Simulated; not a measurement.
Rutile RuO2: work function of the (101) face (stoichiometric slab, oxygen outermost on both sides) by level of theory

No measured value is used here.

| level (code) | value (eV) |
|---|---|
| PBE | [?] |
| PBEsol | 5.17 |
| r²SCAN | 5.30 |

### Question
What belongs in the gaps?

### Answer

- PBE, value (eV): 5.19

Computed faces are unreconstructed. Each level is taken at its own relaxed cell. The program's density-functional and Hartree–Fock values are scalar-relativistic unless marked +SOC, with PAW data made under PBE.
